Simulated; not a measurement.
This concerns the formation energy of Li3(B2C)2 (P-62m) from the elements. Reaction: 4 B (R-3m) + 2 C (graphite) + 3 Li (bcc) → Li3(B2C)2 (P-62m). Negative: the products are lower in energy. The value is per atom of the solid.

Li3(B2C)2 (P-62m), 9 atoms in the cell; this is a structure built by hand that this text hasn't matched to a measured one, k-point mesh 10×12×12 on the run's own vectors.
```yaml
crystal:
  lattice:
    - [0.00000, 0.00000, 3.41054]
    - [4.85661, 0.00000, 0.00000]
    - [-2.42830, 4.20595, 0.00000]
  atoms:
    - { symbol: Li, position: [0.00000, 0.66478, 0.00000] }
    - { symbol: B, position: [0.50000, 0.00000, 0.34707] }
    - { symbol: B, position: [0.50000, 0.00000, 0.00000] }
    - { symbol: Li, position: [0.00000, 0.00000, 0.66478] }
    - { symbol: B, position: [0.50000, 0.34707, 0.00000] }
    - { symbol: C, position: [0.50000, 0.33333, 0.66667] }
    - { symbol: Li, position: [0.00000, 0.33522, 0.33522] }
    - { symbol: B, position: [0.50000, 0.65293, 0.65293] }
    - { symbol: C, position: [0.50000, 0.66667, 0.33333] }
```

B (R-3m), 12 atoms in the cell, k-point mesh 8×8×8 on the run's own vectors. Conventional cell: a = 4.8609 Å, b = 4.8609 Å, c = 12.4623 Å, α = 90.00°, β = 90.00°, γ = 120.00°.

C (graphite, P6₃/mmc), 4 atoms in the cell, k-point mesh 18×18×6 on the run's own vectors. Conventional cell: a = 2.465 Å, b = 2.465 Å, c = 6.742 Å, α = 90.00°, β = 90.00°, γ = 120.00°.

Li (bcc, Im-3m), 1 atom in the cell, k-point mesh 24×24×24 on the run's own vectors. Conventional cell: a = 3.3221 Å, b = 3.3221 Å, c = 3.3221 Å, α = 90.00°, β = 90.00°, γ = 90.00°.

Computed with an electronic-structure code (plane waves, PAW), the program's default PAW set, cutoff 420 eV, 500 eV for r2SCAN. The structures are at rest with PBE+D3(BJ); other levels are single points on them. Neutral cells; Fermi-Dirac smearing of at most 0.10 eV in the solids, energies taken to zero width. The lattices are those relaxed with PBE+D3(BJ), so at other levels the solids can be strained, which adds to the spread. A dispersion term (D3(BJ), or D4 for r2SCAN) was computed beside these levels and is taken off wherever the name lacks it. No zero-point or thermal terms. The structures are the rest points that the relaxations reached, not proven lowest.

Predict the value from r2SCAN+D4.

-0.26 eV/atom, for 4 B (R-3m) + 2 C (graphite) + 3 Li (bcc) → Li3(B2C)2 (P-62m).

How does the value move with the functional?


```
Method  value (eV/atom)  less r2SCAN+D4
------  ---------------  --------------
PBE               -0.21            0.05
r2SCAN            -0.25            0.01
```

The levels shown span 0.05 eV/atom, from r2SCAN+D4 (-0.26) to PBE (-0.21).

The program is a first-principles code.
